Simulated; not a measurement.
# Response to strain and stress in MgO

The reference is MgO (space group Pm-3n, No. 223; a = 5.590 Å). Axes: x, y, z lie along the cube axes.

Atoms relax in every strained cell; under biaxial strain the out-of-plane vector relaxes, under stress the whole cell.

Computed with PBEsol/PAW, scalar-relativistic without spin-orbit coupling.

Notes on the quantities. band gap:  (an upper bound: an edge found on the path is not a true extremum); energy relative to the base: free energy F.

```csv
variant,band gap,energy relative to the base,shortest interatomic distance,space group
base,2.84 eV,0 meV/atom,1.977 Å,Pm-3n (No. 223)
"biaxial strain +4.54 %, plane normal [111]",2.74 eV,+20 meV/atom,1.997 Å,R-3c (No. 167)
uniaxial strain ε_xx = −5.09 %,2.42 eV,+23 meV/atom,1.935 Å,P4_2/mmc (No. 131)
1 GPa uniaxial tension along z,2.80 eV,+0.3 meV/atom,1.976 Å,P4_2/mmc (No. 131)
8 GPa uniaxial compression along x,2.33 eV,+17 meV/atom,1.950 Å,P4_2/mmc (No. 131)
```

Only the symmetry that the load breaks is released, and stability is untested. This Pm-3n cell is a hypothetical polymorph with four-coordinated Mg, relaxed at zero pressure; real MgO has the rocksalt structure, with six-coordinated Mg.
